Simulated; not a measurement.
End structure of the (10-12) surface of hcp Cd in its 1x1 cell, outermost plane spacing 0.64 Å in the ideal cut (one of several cuts of this face):

```yaml
crystal:
  lattice:
    - [3.03503, 0.00000, 0.00000]
    - [0.00000, 7.76325, 0.00000]
    - [0.00000, 0.00000, 26.50000]
  atoms:
    - { symbol: Cd, position: [0.50000, 0.09306, 0.32851] }
    - { symbol: Cd, position: [0.50000, 0.46549, 0.32638] }
    - { symbol: Cd, position: [0.00000, 0.77883, 0.35777] }
    - { symbol: Cd, position: [0.00000, 0.28228, 0.42417] }
    - { symbol: Cd, position: [0.50000, 0.60019, 0.45242] }
    - { symbol: Cd, position: [0.50000, 0.97665, 0.45685] }
    - { symbol: Cd, position: [0.00000, 0.41853, 0.54315] }
    - { symbol: Cd, position: [0.00000, 0.79498, 0.54758] }
    - { symbol: Cd, position: [0.50000, 0.11289, 0.57583] }
    - { symbol: Cd, position: [0.50000, 0.61634, 0.64223] }
    - { symbol: Cd, position: [0.00000, 0.92969, 0.67362] }
    - { symbol: Cd, position: [0.00000, 0.30211, 0.67149] }
```

Set-up: 12 atoms, 10.3 Å thick at the start (thin: gaps and levels are the slab's own); mesh 12x5x1; 0.1 eV smearing; dipole correction on; all atoms relaxed, moving by up to 0.67 Å, those in the middle nearly as far, so that no bulk-like hcp core is left and the results are this thin film's, not those of a thick crystal's face; held to the start's symmetry, so lower structures may exist; no spin, no spin-orbit, no U.

### Question
What is the computed surface energy of this restructured film against bulk hcp Cd (mean of both faces) (unnamed code with PBE)?

### Answer
0.38 J/m²

### Question
Give the work function of the top face at the level PBE.

### Answer
3.85 eV
